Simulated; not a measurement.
SiC (wurtzite, 2H), cut as (10-10) film, 4 layers, bare; geometry relaxed with PBE. The relaxation kept the symmetry of its start, so a lower minimum of less symmetry isn't excluded. The in-plane lattice is held at the bulk value. The smallest surface cell admits no reconstruction. With PBE the gap on the k-mesh of the run is 1.42 eV. k-points: Γ-centred 8×5×1 mesh; occupations: Fermi-Dirac, 0.020 eV; spin polarisation not allowed. No spin-orbit coupling.

### Question
What gap does HSE06 give on the same geometry and mesh?

### Answer
2.25 eV, wider by 0.82 eV.
